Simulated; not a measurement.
## Phonon-limited transport in ScAl (Pm-3m)

Consider the following.

```yaml
crystal:
  lattice:
    - [3.34424, 0.00000, 0.00000]
    - [0.00000, 3.34424, 0.00000]
    - [0.00000, 0.00000, 3.34424]
  atoms:
    - { symbol: Sc, position: [0.50000, 0.50000, 0.50000] }
    - { symbol: Al, position: [0.00000, 0.00000, 0.00000] }
```

The numbers are results of PBEsol, DFPT electron-phonon coupling, linearised Boltzmann equation (plane waves, PAW, scalar-relativistic), not measurements. Geometry: relaxed with this functional, without spin-orbit coupling.

The resistivity at 300 K comes out as 15.7 μΩ·cm and the resistivity at 77 K comes out as 1.68 μΩ·cm. The electron mean free path at 300 K (weighted by the current that each state carries) comes out as 13.0 nm. The electron-phonon coupling λ is 0.168 and the transport coupling λ_tr comes out as 0.188. The logarithmic mean phonon energy is 18.4 meV and the density of states at the Fermi level is 0.37 states/(eV·spin·cell). The drude plasma energy comes out as 3.5 eV and the Hall coefficient at 300 K comes out as -4.9 ×10⁻¹¹ m³/C. The Tc for μ* = 0.10 (anisotropic Eliashberg) comes out as below 1 K. The Tc for μ* = 0.13 (anisotropic Eliashberg) is below 1 K.

A metal at this level (no band gap). Only scattering by harmonic phonons is included (no impurities, grain boundaries, electron-electron scattering or thermal expansion). Spin-orbit coupling is left out. Halving the electron mesh (24x24x24) moves the resistivity by up to 3 % at 300 K, the mean free path by up to 2 %, the coupling by up to 2 %, but the Hall coefficient by up to 38 % over the temperatures run, so that its value is rough. Smearing 0.20 eV; phonons on a 4x4x4 q mesh, which this run doesn't test and which matters most at low temperature. Tc comes from the anisotropic Migdal-Eliashberg equations with μ*, a chosen number, referred to 23 meV.

Computed structure, not matched to a measured one here, so possibly hypothetical: ScAl (Pm-3m).
